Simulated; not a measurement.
# Be interstitial in metastable zinc-blende InN

Level of theory: PBE, PAW (plane waves to 420 eV). Set-up: 64-site cell; 2×2×2 shifted k-points; start: void with 4In nearest; no spin–orbit coupling; energies good to tenths of an eV; relaxed from one start, so a lower configuration may exist.

Neighbours after relaxation, in Å: of the Be atom: N 1.78, N 1.78, N 1.79, In 2.13, In 2.68, In 2.68, In 2.69.

The name describes the start; the neighbours show where the added atom ended.

| charge | moment (μB) | largest move off a lattice site (Å) |
|---|---|---|
| 0 | not spin-polarised | 0.80 |
